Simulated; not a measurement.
Start of a relaxation of (SiC)3/(AlN)5 wurtzite (10-10) superlattice on SiC (SiC held in this type, which need not be the stable form):

```yaml
crystal:
  lattice:
    - [3.09193, 0.00000, 0.00000]
    - [0.00000, 5.07423, 0.00000]
    - [0.00000, 0.00000, 21.60809]
  atoms:
    - { symbol: Si, position: [0.00000, 0.00000, 0.00000] }
    - { symbol: C, position: [0.00000, 0.37600, 0.00000] }
    - { symbol: Si, position: [0.50000, 0.50000, 0.04131] }
    - { symbol: C, position: [0.50000, 0.87600, 0.04131] }
    - { symbol: Si, position: [0.50000, 0.00000, 0.12392] }
    - { symbol: C, position: [0.50000, 0.37600, 0.12392] }
    - { symbol: Si, position: [0.00000, 0.50000, 0.16523] }
    - { symbol: C, position: [0.00000, 0.87600, 0.16523] }
    - { symbol: Si, position: [0.00000, 0.00000, 0.24784] }
    - { symbol: C, position: [0.00000, 0.37600, 0.24784] }
    - { symbol: Si, position: [0.50000, 0.50000, 0.28915] }
    - { symbol: C, position: [0.50000, 0.87600, 0.28915] }
    - { symbol: Al, position: [0.50000, 0.00000, 0.37234] }
    - { symbol: N, position: [0.50000, 0.37600, 0.37234] }
    - { symbol: Al, position: [0.00000, 0.50000, 0.41422] }
    - { symbol: N, position: [0.00000, 0.87600, 0.41422] }
    - { symbol: Al, position: [0.00000, 0.00000, 0.49798] }
    - { symbol: N, position: [0.00000, 0.37600, 0.49798] }
    - { symbol: Al, position: [0.50000, 0.50000, 0.53987] }
    - { symbol: N, position: [0.50000, 0.87600, 0.53987] }
    - { symbol: Al, position: [0.50000, 0.00000, 0.62363] }
    - { symbol: N, position: [0.50000, 0.37600, 0.62363] }
    - { symbol: Al, position: [0.00000, 0.50000, 0.66551] }
    - { symbol: N, position: [0.00000, 0.87600, 0.66551] }
    - { symbol: Al, position: [0.00000, 0.00000, 0.74928] }
    - { symbol: N, position: [0.00000, 0.37600, 0.74928] }
    - { symbol: Al, position: [0.50000, 0.50000, 0.79116] }
    - { symbol: N, position: [0.50000, 0.87600, 0.79116] }
    - { symbol: Al, position: [0.50000, 0.00000, 0.87493] }
    - { symbol: N, position: [0.50000, 0.37600, 0.87493] }
    - { symbol: Al, position: [0.00000, 0.50000, 0.91681] }
    - { symbol: N, position: [0.00000, 0.87600, 0.91681] }
```

All values below come from PBE (plane waves to 420 eV, PAW). Spin–orbit coupling is left out. Its k-point mesh 8×5×1, Fermi–Dirac width 0.01 eV.

Held fixed: cell quantities a, b, angles; free forces relaxed under 0.02 eV/Å.

**Question.** What does it relax into, and how much energy is released?

**Answer.** The energy falls by 0.302 eV, and the end has space group Pmn2_1, which the start had and the run cannot lower.

```yaml
crystal:
  lattice:
    - [3.09193, 0.00000, 0.00000]
    - [0.00000, 5.07423, 0.00000]
    - [0.00000, 0.00000, 21.60478]
  atoms:
    - { symbol: Si, position: [0.00000, 0.99223, 0.00012] }
    - { symbol: C, position: [0.00000, 0.36090, 0.00242] }
    - { symbol: Si, position: [0.50000, 0.48441, 0.04214] }
    - { symbol: C, position: [0.50000, 0.86141, 0.03957] }
    - { symbol: Si, position: [0.50000, 0.98712, 0.12310] }
    - { symbol: C, position: [0.50000, 0.36286, 0.12528] }
    - { symbol: Si, position: [0.00000, 0.48712, 0.16604] }
    - { symbol: C, position: [0.00000, 0.86286, 0.16387] }
    - { symbol: Si, position: [0.00000, 0.98441, 0.24701] }
    - { symbol: C, position: [0.00000, 0.36141, 0.24957] }
    - { symbol: Si, position: [0.50000, 0.49223, 0.28903] }
    - { symbol: C, position: [0.50000, 0.86090, 0.28672] }
    - { symbol: Al, position: [0.50000, 0.00034, 0.37201] }
    - { symbol: N, position: [0.50000, 0.38482, 0.36996] }
    - { symbol: Al, position: [0.00000, 0.50884, 0.41341] }
    - { symbol: N, position: [0.00000, 0.88540, 0.41584] }
    - { symbol: Al, position: [0.00000, 0.00681, 0.49836] }
    - { symbol: N, position: [0.00000, 0.38587, 0.49668] }
    - { symbol: Al, position: [0.50000, 0.50758, 0.53944] }
    - { symbol: N, position: [0.50000, 0.88604, 0.54076] }
    - { symbol: Al, position: [0.50000, 0.00730, 0.62392] }
    - { symbol: N, position: [0.50000, 0.38607, 0.62281] }
    - { symbol: Al, position: [0.00000, 0.50730, 0.66523] }
    - { symbol: N, position: [0.00000, 0.88607, 0.66634] }
    - { symbol: Al, position: [0.00000, 0.00758, 0.74970] }
    - { symbol: N, position: [0.00000, 0.38604, 0.74839] }
    - { symbol: Al, position: [0.50000, 0.50681, 0.79079] }
    - { symbol: N, position: [0.50000, 0.88587, 0.79246] }
    - { symbol: Al, position: [0.50000, 0.00884, 0.87573] }
    - { symbol: N, position: [0.50000, 0.38540, 0.87331] }
    - { symbol: Al, position: [0.00000, 0.50034, 0.91714] }
    - { symbol: N, position: [0.00000, 0.88482, 0.91919] }
```
